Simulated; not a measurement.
Ru (Fm-3m, No. 225, 1 atom in the cell; start COD 1534914; another form than the element's usual one)

Calculation: LDA (plane waves, PAW).

Numerical settings: plane-wave cutoff 520 eV, 24×24×24 k mesh, Fermi–Dirac smearing 0.05 eV, no spin polarisation, scalar-relativistic PAW data made under PBE.

Cell (relaxed at this level):

Ru has the cubic space group Fm-3m (No. 225), the fcc (Cu type) structure, Pearson symbol cF4. Cell: a = b = c = 3.746 Å, α = β = γ = 90.00°. Ru on 4a is surrounded by 12 Ru at 2.649 Å (cuboctahedral). (Neighbours: up to the widest gap in distance over summed covalent radii, below 1.35, at either atom.)
(The calculation used a cell of 1 atom; values per cell refer to that cell.)

| Property | Value |
|---|---|
| band gap | zero (no gap) |
| bulk modulus | 361 GPa |

Note: the relaxation could not lower the start's symmetry, so the cell can be a saddle point above a distorted one; the bulk modulus is −V dP/dV from two relaxed cells at ±2 % in volume.

Spin–orbit coupling is not included.

Static lattice: no zero-point or thermal effects.

The result took very roughly 30 core-seconds.

The program is an electronic-structure code.
